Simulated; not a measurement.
Formation energy of the localised charge states of Hf interstitial in alpha quartz (start: void with 6O2Si nearest; 72-site cell, 2×2×2 Γ-centred sampling) against the Fermi level, Si-rich (Δμ(Hf) = -2.17 eV, bounded by HfSiO4 (I4_1/amd); only phases computed here count, gases as isolated molecules at 0 K). All values below come from PBE, PAW (plane waves to 420 eV).

Charges from +3 to 0 were run; +4, the usual oxidation state of Hf, was not, and could lie lowest over much of the gap. The crossings below hold only among the charges run.

Cell and caveats: 72-site cell; 2×2×2 Γ-centred k-points; host gap 5.68 eV; charged states image-corrected; no spin–orbit coupling; corrections reach 5.2 eV (at +3), so highly charged states may be off by several tenths of an eV or more; flagged in the runs: a doubtful potential alignment, a host whose relaxation on this sampling wasn't shown to rest, a strain field that reaches the edge of the cell.

```tsv
E_F − E_VBM (eV)	q = +3	q = +2	q = +1	q = 0
0.00	-1.45	0.05	3.53	7.37
0.71	0.68	1.47	4.24	7.37
1.42	2.81	2.89	4.95	7.37
2.13	4.94	4.31	5.66	7.37
2.84	7.07	5.73	6.37	7.37
3.55	9.20	7.15	7.08	7.37
4.26	11.33	8.57	7.79	7.37
4.97	13.47	9.99	8.50	7.37
5.68	15.60	11.41	9.21	7.37
```

Crossings of the lowest lines: (+3/+2) at 1.50 eV; (+2/+1) at 3.48 eV; (+1/0) at 3.84 eV.
